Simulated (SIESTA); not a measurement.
Band structure of YP (Fm-3m, 2 atoms in the cell).

```yaml
crystal:
  lattice:
    - [0.00000, 2.84070, 2.84070]
    - [2.84070, 0.00000, 2.84070]
    - [2.84070, 2.84070, 0.00000]
  atoms:
    - { symbol: Y, position: [0.00000, 0.00000, 0.00000] }
    - { symbol: P, position: [0.50000, 0.50000, 0.50000] }
```

Level of theory: LDA PW92, numerical atomic orbitals DZP, PseudoDojo LDA standard norm-conserving potentials (rewritten from UPF to PSML) in SIESTA.

Settings: XC.functional = LDA; XC.authors = PW92; potentials = PseudoDojo LDA standard; PAO.BasisSize = DZP; PAO.EnergyShift = 0.01 Ry; MeshCutoff = 300 Ry; kgrid.MonkhorstPack = 13 13 13; OccupationFunction = MP; OccupationMPOrder = 0; ElectronicTemperature = 0.272 eV; MaxSCFIterations = 150; SCF.Mixer.Method = Broyden; SCF.Mixer.Weight = 0.25; SCF.Mixer.History = 6.

The starting cell comes from a database of computed structures (which also holds hypothetical and non-ambient phases and stackings), without a prior relaxation at this level. Values carry the incompleteness of an atom-centred basis.

Levels in eV from the Fermi level, bands 5 to 10:
| point | 5 | 6 | 7 | 8 | 9 | 10 |
|---|---|---|---|---|---|---|
| Γ | -10.31 | 0.52 | 0.52 | 0.52 | 1.38 | 1.38 |
| X | -9.26 | -2.60 | -0.61 | -0.61 | -0.53 | 3.20 |
| W | -8.98 | -2.27 | -2.27 | -2.25 | 2.87 | 2.87 |
| K | -9.01 | -2.62 | -2.47 | -1.39 | 1.39 | 4.25 |
| L | -8.66 | -4.26 | -2.02 | -2.02 | 4.00 | 4.00 |
| U | -9.01 | -2.62 | -2.47 | -1.39 | 1.39 | 4.25 |

Bands cross the Fermi level along this path, so the cell is metallic at this level.

Higher empty bands are left out: an atom-centred basis made for the valence describes them poorly.
